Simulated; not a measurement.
Convergence series on the (001) slab of CdI2 (cut from a parent of space group no. 164; 3 atoms in the cell)

```
CdI2
1.0
    4.25068     0.00000     0.00000
   -2.12534     3.68119     0.00000
    0.00000     0.00000    15.44430
Cd I
1 2
Direct
  0.00000   0.00000   0.50000
  0.33333   0.66667   0.61151
  0.66667   0.33333   0.38849
```

Computed with PBE (plane waves, PAW).

The starting cell comes from a database of computed structures (which also holds hypothetical and non-ambient phases and stackings), without a prior relaxation at this level. The slab is cut from that crystal, and its faces are unrelaxed. Its lattice was rescaled in the plane by a random factor within 2.5 % of one. Spin-orbit coupling is off. Spin polarisation is off, though cut faces can carry moments; a gap of a slab can lie between surface states.

Held fixed: basis.ecutwfc = 420 eV; kpoints.mp_grid.grid = 7 7 1; hamiltonian.xc = pbe; hamiltonian.pseudopotentials = {kind: paw} (the program's default PAW files); scf.occupations.method = gaussian; scf.occupations.width = 0.2 eV; efield.axis = 3; efield.dipole_correction = true.

ΔF is the free energy per atom less that of the last row (28.0).

The series runs over vacuum between outermost atoms (Å) = 3.0; 4.0; 5.0; 6.0; 8.0; 10.0; 12.0; 15.0; 18.0; 22.0; 28.0.

Q: From which setting on does the largest force stay within 0.02 eV/Å of the last one?

A: From vacuum between outermost atoms (Å) = 4.0 on; the one before it is off by 0.047 eV/Å in size alone, and its direction is wrong too: at 3.0 the forces push the iodine atoms into the layer, while at 6.0 and 12.0 they pull them outwards. The value it settles on is 0.147 eV/Å at this level of theory and with the other settings as held.

Q: From which setting on does the energy stay within 2 meV/atom of the last one?

A: From vacuum between outermost atoms (Å) = 5.0 on; the one before it is off by 7.6 meV/atom.

```tsv
vacuum between outermost atoms (Å)	ΔF (meV/atom)	largest force (eV/Å)	gap on the mesh (eV)	plane waves	iterations
3.0	-4.5	0.100	2.209	1959	7
4.0	-7.6	0.145	2.571	2275	7
5.0	0.74	0.143	2.603	2567	8
6.0	1.46	0.143	2.578	2893	8
8.0	0.29	0.146	2.569	3489	8
10.0	0.03	0.147	2.568	4107	10
12.0	0.00	0.147	2.568	4701	9
15.0	0.00	0.147	2.568	5587	8
18.0	0.00	0.147	2.568	6557	6
22.0	0.00	0.147	2.568	7783	6
28.0	0.00	0.147	2.568	9579	7
```

The gap is read on the k-point mesh of the run and can differ from the gap over the whole zone at this level.

Left out of this page: 1 run of the series outside the window shown, repeating another row's setting, or not comparable.

Keys are those of the program.
